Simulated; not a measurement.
**Short convergence ladders for TiZn (Pm-3m, 2 atoms in the cell)**

```
TiZn
1.0
    3.13312     0.00000     0.00000
    0.00000     3.13312     0.00000
    0.00000     0.00000     3.13312
Ti Zn
1 1
Direct
  0.50000   0.50000   0.50000
  0.00000   0.00000   0.00000
```

Base method: LDA (PW92), default PAW files made with PBE (plane waves).

Base settings: basis.ecutwfc = 30.9 Ry; kpoints.mp_grid.grid = 11 11 11; hamiltonian.xc = lda; hamiltonian.pseudopotentials = {kind: paw} (the program's default PAW files); scf.occupations.method = gaussian; scf.occupations.width = 0.0073 Ry.

The count of work is k-points × plane waves × bands × iterations; it is no time. Core times come from one kind of shared machine, to one figure; runs under 30 s give none.

**Zone-centre phonons against the cutoff**

In this ladder: scf.occupations.method = fixed; scf.occupations.width = default; phonons.method = dfpt; phonons.dielectric = true; phonons.rigid_motions = translations.

The mesh stays at the base's, so the ladder's end is converged at best in this setting alone.

Frequencies are those of the unrelaxed cell, without the LO-TO term of polar crystals.

Only quantities that move along the ladder and can be compared are tabulated.

The bands of TiZn overlap in energy, so it is a metal, while fixed occupations treat it as an insulator. The frequencies show the convergence with the cutoff alone, and ε∞ and Born charges have no meaning here. The rough times scatter too much to show what a higher cutoff costs.

```tsv
basis.ecutwfc	highest zone-centre frequency (cm⁻¹)	core time / last (rough)
18.4 Ry	225.9	2
21.7 Ry	217.6	1
26.1 Ry	207.6	0.6
30.9 Ry	208.3	0.7
37.1 Ry	208.3	0.8
46.3 Ry	208.3	1
```

Coarsest basis.ecutwfc that holds the highest zone-centre frequency within 1 cm⁻¹ of the last step, with all finer ones: 26.1 Ry; the step before is off by 9.3 cm⁻¹.

**The size of the supercell around a displaced atom**

On TiZn (Pm-3m, 4 atoms in the cell), and larger cells.

Steps: 2 x 1 x 1 supercell, one Ti atom moved by 0.02 angstrom along z; 2 x 2 x 1 supercell, one Ti atom moved by 0.02 angstrom along z; and so on, with the mesh thinned in proportion. The cells of 4 and 8 atoms are one cell thick along z, so the moved atom's images along z move with it; the 16-atom cell (2 x 2 x 2) is the first that is thicker.

Only quantities that move along the ladder and can be compared are tabulated.

| atoms | largest change of a force by the displacement (eV/Å) | count of work / last | core time / last (rough) |
|---|---|---|---|
| 4 | 0.1079 | 0.076 | – |
| 8 | 0.1049 | 0.12 | 0.1 |
| 16 | 0.1530 | 0.33 | 0.3 |
| 24 | 0.1522 | 0.89 | 0.7 |
| 36 | 0.1526 | 1.0 | 1 |

Smallest size that holds the largest change of a force by the displacement within 0.005 eV/Å of the last step, with all finer ones: 16, at 0.33 of the last step's count of work and about 0.3 of the last step's time; the step before is off by 0.048 eV/Å.

On the base run: the starting cell comes from a database of computed structures (which also holds hypothetical and non-ambient phases and stackings), without a prior relaxation at this level. Its lattice was rescaled by up to half a per cent. Spin polarisation is off. In the base run, with a pressure of about -8 GPa the cell is away from its equilibrium volume at this level.

Left out of this page: 1 run of the series failed or unconverged; 1 run of the series outside the window shown, repeating another row's setting, or not comparable.

Keys are those of the program.
